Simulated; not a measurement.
Substrate model: beta-cristobalite SiO2(111) with single silanols, 2x2 cell, lowest Si atoms H-capped and held; cell 10.3 x 10.3 Å at 60°; in-plane lattice constant set by hand; about 7 Å thick over the host's atoms, 24 atoms held. Method: PBE-D3(BJ) (plane waves to 420 eV, PAW). k mesh 1 x 1 x 1. The slab states were run without spin polarisation. Results hold for this slab, coverage and mesh. All energies are electronic energies at 0 K, without vibrations. Each state was relaxed from one prepared geometry.

One H2O a cell is brought to the surface left by an earlier step (the surface fragment of BH3 exchanges a second ligand with a neighbouring O-H group), after H2 has left. Relaxed result near the molecule:

| atom | x (Å) | y (Å) | z (Å) |
|---|---|---|---|
| Si(0) | 4.703 | 8.091 | 7.498 |
| Si(8) | 4.711 | -0.275 | 7.693 |
| Si(12) | 6.909 | 4.330 | 7.534 |
| O(21) | 3.329 | 0.512 | 7.375 |
| O(48) | 5.458 | 7.431 | 8.829 |
| O(50) | 6.785 | 5.287 | 8.899 |
| O(52) | 2.293 | 4.109 | 9.023 |
| H(53) | 2.967 | 3.481 | 9.399 |
| O(54) | 4.800 | -0.183 | 9.342 |
| H(55) | 5.493 | -0.694 | 9.783 |
| B(a0) | 6.201 | 6.431 | 9.444 |
| H(a3) | 6.379 | 6.575 | 10.624 |
| O(c0) | 4.183 | 2.534 | 10.153 |
| H(c1) | 5.050 | 2.966 | 10.179 |
| H(c2) | 4.367 | 1.594 | 9.933 |

Question: What is the adsorption energy against the free H2O and the slab before, and how much of it is dispersion?

Answer: -0.65 eV (negative: bound); the D3 term gives -0.12 eV of it. Its closest contacts to the rest of the cell: O(c0)...H(53) 1.72 Å, H(c2)...O(54) 1.92 Å, H(c1)...H(53) 2.28 Å.

Here BH3 is the monomer. The cristobalite slab is an idealised model of a hydroxylated silica surface, not a relaxed bulk phase.
